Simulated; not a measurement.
A structure of (Zr,Ti)O2 alloy cell Ti3Zr5O16 (tetragonal zirconia type start) off equilibrium:

```yaml
crystal:
  lattice:
    - [3.61875, 3.56968, 0.02047]
    - [-3.60234, 3.55352, 0.02567]
    - [-0.00706, 0.06770, 10.46438]
  atoms:
    - { symbol: Zr, position: [0.50969, 0.00813, 0.24735] }
    - { symbol: Zr, position: [0.49668, 0.99817, 0.75345] }
    - { symbol: Zr, position: [0.01022, 0.50729, 0.24440] }
    - { symbol: Ti, position: [0.98169, 0.50389, 0.75609] }
    - { symbol: Ti, position: [0.01452, 0.02302, 0.97181] }
    - { symbol: Zr, position: [0.00110, 0.00075, 0.49768] }
    - { symbol: Ti, position: [0.55579, 0.55601, 0.01070] }
    - { symbol: Zr, position: [0.50500, 0.50138, 0.50019] }
    - { symbol: O, position: [0.32414, 0.70016, 0.15279] }
    - { symbol: O, position: [0.22576, 0.69572, 0.66012] }
    - { symbol: O, position: [0.68363, 0.33199, 0.15516] }
    - { symbol: O, position: [0.78127, 0.28292, 0.65499] }
    - { symbol: O, position: [0.25168, 0.74787, 0.39949] }
    - { symbol: O, position: [0.28597, 0.76288, 0.91318] }
    - { symbol: O, position: [0.75972, 0.25785, 0.39852] }
    - { symbol: O, position: [0.69205, 0.24270, 0.91312] }
    - { symbol: O, position: [0.18875, 0.21967, 0.08598] }
    - { symbol: O, position: [0.31175, 0.18496, 0.58817] }
    - { symbol: O, position: [0.80024, 0.80366, 0.09156] }
    - { symbol: O, position: [0.71740, 0.78539, 0.60294] }
    - { symbol: O, position: [0.24909, 0.24859, 0.34380] }
    - { symbol: O, position: [0.17543, 0.22436, 0.82629] }
    - { symbol: O, position: [0.76162, 0.76056, 0.34869] }
    - { symbol: O, position: [0.77153, 0.73741, 0.85412] }
```

All values below come from PBE (plane waves to 420 eV, PAW). No spin–orbit coupling; the runs are not spin-polarised. Its k-point mesh 5×5×2, Fermi–Dirac width 0.01 eV.

Task: What forces act on the atoms (eV/Å, in the order given), and what is the pressure?

Result: 
```csv
atom,Fx,Fy,Fz
Zr1,-0.031,-0.125,-0.005
Zr2,-0.155,-0.137,-0.094
Zr3,0.085,-0.009,-0.034
Ti4,0.115,-0.102,-0.071
Ti5,0.008,0.348,0.238
Zr6,0.043,0.059,-0.048
Ti7,-0.047,0.161,0.190
Zr8,0.048,-0.090,-0.067
O9,-0.247,0.030,0.290
O10,-0.036,0.088,0.075
O11,0.296,0.018,0.176
O12,0.006,-0.126,0.016
O13,0.041,-0.032,0.246
O14,-0.056,0.162,-0.048
O15,0.014,-0.020,0.218
O16,0.063,-0.009,-0.161
O17,-0.069,-0.173,-0.017
O18,-0.105,-0.019,-0.179
O19,0.044,-0.212,-0.053
O20,-0.027,0.046,-0.135
O21,0.037,-0.016,-0.186
O22,0.126,0.127,-0.038
O23,-0.067,0.008,-0.122
O24,-0.084,0.025,-0.190
```

Pressure: -3.16 GPa.
